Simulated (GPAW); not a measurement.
GPAW run on SrP2Ru2 (I4/mmm, 5 atoms in the cell): self-consistent single point.

Level of theory: PBEsol, GPAW PAW datasets PBEsol (made by gpaw-setup) (plane waves; GPAW 25.7.0).

The change in words: lattice scaled by 0.98. Reference geometry:
```xyz
5
Lattice="-2.0153 2.0153 5.6923 2.0153 -2.0153 5.6923 2.0153 2.0153 -5.6923" Properties=species:S:1:pos:R:3 pbc="T T T"
Sr     0.0000     0.0000     0.0000
P      0.0000     0.0000     7.4086
P      0.0000     0.0000     3.9759
Ru     2.0153     0.0000     2.8461
Ru     0.0000     2.0153     2.8461
```

Reference input (self-consistent single point, DFT PBEsol, plane waves, GPAW PAW datasets PBEsol (made by gpaw-setup)): mode = pw; ecut = 550 eV; xc = PBEsol; kpts = 7 7 7; mesh shift (steps) = 0 0 0; occupations.name = methfessel-paxton; occupations.width = 0.1 eV; occupations.order = 0; nbands = -13; convergence.density = 1e-05 e/electron; symmetry.symmorphic = false; symmetry.tolerance = 0.0005. This run's input differs from it in these lines:

```diff
@@ -5,5 +5,5 @@
 atoms = Atoms(['Sr', 'P', 'P', 'Ru', 'Ru'],
-              cell=[[-2.015290, 2.015290, 5.692270],
-                    [2.015290, -2.015290, 5.692270],
-                    [2.015290, 2.015290, -5.692270]],
+              cell=[[-1.974984, 1.974984, 5.578425],
+                    [1.974984, -1.974984, 5.578425],
+                    [1.974984, 1.974984, -5.578425]],
               scaled_positions=[[0.000000, 0.000000, 0.000000],
```

The program printed (abridged):

```
     iter     time        total  log10-change:
                         energy   eigst   dens
iter:   1 --:--:--   -40.008723
iter:   2 --:--:--   -39.964654   -0.59  -1.32
iter:   3 --:--:--   -38.957615   -1.45  -1.34
iter:   4 --:--:--   -39.208147   -2.03  -1.50
iter:   5 --:--:--   -38.754913   -1.59  -1.47
iter:   6 --:--:--   -38.760315   -2.29  -1.93
iter:   7 --:--:--   -38.720161   -2.65  -2.15
iter:   8 --:--:--   -38.728412   -3.30  -2.55
iter:   9 --:--:--   -38.718468c  -3.54  -2.54
iter:  10 --:--:--   -38.718201c  -4.33  -3.08
iter:  11 --:--:--   -38.718264c  -5.55  -3.25
iter:  12 --:--:--   -38.718165c  -5.18  -3.34
iter:  13 --:--:--   -38.718158c  -6.40  -3.61
iter:  14 --:--:--   -38.718161c  -6.70  -3.66
iter:  15 --:--:--   -38.718172c  -6.88  -3.71
iter:  16 --:--:--   -38.718153c  -6.27  -3.78
iter:  17 --:--:--   -38.718153c  -6.89  -3.94
iter:  18 --:--:--   -38.718153c  -7.22  -4.03
iter:  19 --:--:--   -38.718150c  -7.44c -4.20
iter:  20 --:--:--   -38.718147c  -7.23  -4.35
iter:  21 --:--:--   -38.718147c  -8.26c -4.81
iter:  22 --:--:--   -38.718147c  -8.90c -4.86
iter:  23 --:--:--   -38.718147c  -9.52c -4.90
iter:  24 --:--:--   -38.718147c  -8.59c -4.93
iter:  25 --:--:--   -38.718147c  -9.97c -5.25c
Converged after 25 iterations.

Dipole moment: (0.000000, -0.000000, 0.000000) |e|*Ang

Energy contributions relative to reference atoms: (reference = -351382.446622)

Kinetic:        +32.374449
Potential:      -29.954924
External:        +0.000000
XC:             -40.148319
Entropy (-ST):   -0.008540
Local:           -0.985083
SIC:             +0.000000
--------------------------
Free energy:    -38.722417
Extrapolated:   -38.718147

Showing only first 2 kpts
 Kpt  Band  Eigenvalues  Occupancy
  0    24      9.61403    1.94530
  0    25      9.61404    1.94528
  0    26     10.66272    0.00000
  0    27     11.13690    0.00000

  1    24      8.97187    2.00000
  1    25      9.06075    2.00000
  1    26     10.52547    0.00000
  1    27     11.29951    0.00000

Fermi level: 9.74988

No gap
   [... lines left out ...]
Energy (eV): -38.718147

Forces in eV/Ang:
  0 Sr    0.00000    0.00000    0.00000
  1 P    -0.00000    0.00000   -1.08930
  2 P     0.00000    0.00000    1.08930
  3 Ru    0.00000    0.00000    0.00000
  4 Ru   -0.00000    0.00000    0.00000

Stress tensor:
    -0.056406    -0.000000     0.000000
    -0.000000    -0.056406     0.000000
     0.000000     0.000000    -0.029256
Stress (GPa, Voigt): [-9.0372 -9.0372 -4.6874  0.      0.     -0.    ]
```

The run converged in 25 iterations. GPAW prints stress with tension positive. Against the reference run the free energy goes up by 18.3 meV/atom, the pressure goes from -2.10 to 7.59 GPa and the largest force goes from 0.171 to 1.089 eV/Å.

The starting cell comes from a database of computed structures (which also holds hypothetical and non-ambient phases and stackings), without a prior relaxation at this level. For this run, on top of that: lattice scaled by 0.98. Spin polarisation is off. With a pressure of about 8 GPa the cell is away from its equilibrium volume at this level. Forces in this geometry exceed 1 eV/Å.

Cost on one core of a shared machine: roughly 2 min.
